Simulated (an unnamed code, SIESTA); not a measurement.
A SIESTA input for a self-consistent single point of HfAu2 (I4/mmm, 3 atoms in the cell) (DFT, LDA PW92, numerical atomic orbitals TZP, PseudoDojo LDA standard norm-conserving potentials (rewritten from UPF to PSML)):

```
# files in the folder: Hf.psml Au.psml (PseudoDojo LDA standard)
SystemName  HfAu2
SystemLabel HfAu2

NumberOfAtoms                3
NumberOfSpecies              2
%block ChemicalSpeciesLabel
  1 72 Hf
  2 79 Au
%endblock ChemicalSpeciesLabel
LatticeConstant              1.0 Ang
%block LatticeVectors
    -1.695526000    1.695526000    4.166287000
     1.695526000   -1.695526000    4.166287000
     1.695526000    1.695526000   -4.166287000
%endblock LatticeVectors
AtomicCoordinatesFormat      ScaledCartesian
%block AtomicCoordinatesAndAtomicSpecies
     0.000000000    0.000000000    0.000000000  1
    -0.000000000    0.000000000    5.560743259  2
     0.000000000   -0.000000000    2.771830741  2
%endblock AtomicCoordinatesAndAtomicSpecies

XC.functional                LDA
XC.authors                   PW92
PAO.BasisSize                TZP
PAO.EnergyShift              0.01 Ry
MeshCutoff                   400 Ry
%block kgrid.MonkhorstPack
   11   0   0  0.0
    0  11   0  0.0
    0   0  11  0.0
%endblock kgrid.MonkhorstPack
OccupationFunction           FD
ElectronicTemperature        1160.45 K

MaxSCFIterations             150
SCF.Mixer.Method             Pulay
SCF.Mixer.Weight             0.2
SCF.Mixer.History            6
SCF.DM.Tolerance             1.0E-05
Diag.ParallelOverK           true
WriteForces                  true
```

Question: Translate this input to the unnamed code.

Answer: This is the input that was run; spellings and numerical settings could be chosen otherwise.

Unnamed-code input:
```yaml
# HfAu2
crystal:
  lattice:
    - [-1.695526, 1.695526, 4.166287]
    - [1.695526, -1.695526, 4.166287]
    - [1.695526, 1.695526, -4.166287]
  atoms:
    - { symbol: Hf, position: [0.000000, 0.000000, 0.000000] }
    - { symbol: Au, position: [0.667350, 0.667350, 0.000000] }
    - { symbol: Au, position: [0.332650, 0.332650, 0.000000] }
basis:
  ecutwfc: 420.0
kpoints:
  mp_grid: { grid: [11, 11, 11] }
hamiltonian:
  xc: lda
  pseudopotentials: { paw: { folder: ./paw }, kind: paw }
scf:
  occupations: { method: fermi_dirac, width: 0.1 }
output:
  forces: true
  eigenvalues: true
  stress: true
```

Basis settings and potentials, where a program has them, do not carry over. This input uses DFT, LDA (PW92), plane waves, PAW files made with PBE. LDA parametrisations can differ slightly between programs.

The starting cell comes from a database of computed structures (which also holds hypothetical and non-ambient phases and stackings), without a prior relaxation at this level. Its lattice was rescaled by a random factor within 2.5 % of one. For this run, on top of that: lattice scaled by 0.98.
